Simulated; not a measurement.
**CsSnI3: pressure series**

Start from CsSnI3 in the cubic perovskite structure (space group Pm-3m, No. 221; a = 6.1304 Å).

Cell and atoms are relaxed at each pressure.

Levels (PAW): PBEsol (420 eV, spin-orbit coupling left out); r2SCAN (500 eV, spin-orbit coupling left out).

Band gaps by level, all at the geometries relaxed with PBEsol:

```tsv
case	PBEsol	r2SCAN
base	0.10 eV	0.24 eV
pressure −1 GPa	0.39 eV	___
pressure 3 GPa	zero	zero
pressure 7 GPa	zero	zero
pressure 15 GPa	zero	zero
pressure 30 GPa	zero	zero
pressure 50 GPa	zero	zero
pressure 100 GPa	zero	zero
```

Q: Some entries are withheld; estimate them.

A: 
- pressure −1 GPa, r2SCAN: 0.55 eV

Single points use the geometry relaxed with PBEsol. With I present, leaving out spin-orbit coupling can change the band edges. Load acts through the strain it causes; cell and atoms are relaxed under it. No phonon test of stability was made. No other phases were tried under pressure. All final runs are without spin polarisation. Many cubic perovskites are stable only at high temperature; tilts and polar distortions were not tested. The zero or small gap of CsSnI3 can change with the level of theory.
